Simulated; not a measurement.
GaN: band gap against strain

GaN (wurtzite, P6_3mc, 11.758 Å³/atom at rest, c along z) under an equal strain ε in the (0001) plane with the normal axis free, as in a coherent film. PBE in a plane-wave DFT program (PAW, default set), 420 eV, 12×12×6 Γ-centred mesh, Fermi-Dirac smearing 0.05 eV; ions are relaxed within the symmetry of each cell. Gaps are the smallest over the k-mesh and a band path, without spin-orbit coupling; in all rows the valence edge lies at Γ and the conduction edge at Γ.

Here s stands for strain and Eg for gap.

| strain (%) | gap (eV) |
|---|---|
| 0.00 | 1.710 |
| 0.60 | 1.664 |
| 1.20 | 1.581 |
| 1.80 | 1.499 |
| 3.00 | ? |

Question: Fit Eg against s with a straight line, and predict the withheld value at s = 3.00.

Answer: Means: s 0.90000, Eg 1.6135. About the means, the sum of products is -0.21480 and the sum of squares of s is 1.8000; the slope is their ratio. Least squares gives Eg = 1.7209 - 0.11933·s. Residuals (row less fit): -0.0109, 0.0147, 0.0033, -0.0071; standard error 0.0141 (degrees of freedom: 2). Over these rows the gap moves by -12 ± 1 eV per unit strain on average, across a kink between the first two rows. At the withheld row, Eg = 1.7209 - 0.11933 × 3.0 = 1.3629 eV. The calculation gives 1.336 eV, 0.0269 eV below the prediction (7.2 % of the range of Eg in the table). The row lies outside the fitted rows, so this is an extrapolation. From the scatter of the fitted rows alone, a prediction at this place has a standard error of 0.0271 eV, so the miss is 1.0 times that.

The residuals are not random scatter. The gap falls less from 0 to 0.60 % than over each of the next two equal steps, which are nearly alike. This fits a change of the topmost valence band at Γ: in-plane tension raises the crystal-field split-off band above the heavy- and light-hole bands. The straight line averages over both regimes, so it is too shallow beyond the kink and predicts too large a gap at 3.00 %. Rows are converged runs of the series near zero and its far end.
